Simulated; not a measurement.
Start of a relaxation of (Si)6/(GaP)2 zinc blende (110) superlattice on Si:

```xyz
16
Lattice="3.8690 0.0000 0.0000 0.0000 5.4673 0.0000 0.0000 0.0000 15.5243" Properties=species:S:1:pos:R:3 pbc="T T T"
Si     0.0000     0.0000     0.0000
Si     1.9345     1.3668     0.0000
Si     1.9345     2.7337     1.9345
Si     0.0000     4.1005     1.9345
Si     0.0000     0.0000     3.8690
Si     1.9345     1.3668     3.8690
Si     1.9345     2.7337     5.8036
Si     0.0000     4.1005     5.8036
Si     0.0000     0.0000     7.7381
Si     1.9345     1.3668     7.7381
Si     1.9345     2.7337     9.6726
Si     0.0000     4.1005     9.6726
Ga     0.0000     0.0000    11.6191
P      1.9345     1.3668    11.6191
Ga     1.9345     2.7337    13.5777
P      0.0000     4.1005    13.5777
```

Calculation: PBE (plane waves to 420 eV, PAW). Scalar-relativistic, without spin–orbit coupling. Its k-point mesh 6×5×2, Fermi–Dirac width 0.01 eV.

Held fixed: cell quantities a, b, angles; free forces relaxed under 0.02 eV/Å.

Q: What does it relax into, and how much energy is released?

A: The energy falls by 0.145 eV, and the end has space group Pmn2_1, which the start had and the run cannot lower.

```xyz
16
Lattice="3.8690 0.0000 0.0000 0.0000 5.4673 0.0000 0.0000 0.0000 15.5095" Properties=species:S:1:pos:R:3 pbc="T T T"
Si     0.0000    -0.0109     0.0112
Si     1.9345     1.3454    -0.0039
Si     1.9345     2.6787     1.9456
Si     0.0000     4.0430     1.9173
Si     0.0000    -0.0498     3.8513
Si     1.9345     1.3159     3.8783
Si     1.9345     2.6839     5.8121
Si     0.0000     4.0495     5.7851
Si     0.0000    -0.0550     7.7178
Si     1.9345     1.3093     7.7461
Si     1.9345     2.7227     9.6522
Si     0.0000     4.0791     9.6673
Ga     0.0000     0.1014    11.5828
P      1.9345     1.5111    11.5924
Ga     1.9345     2.8350    13.5902
P      0.0000     4.2447    13.5805
```
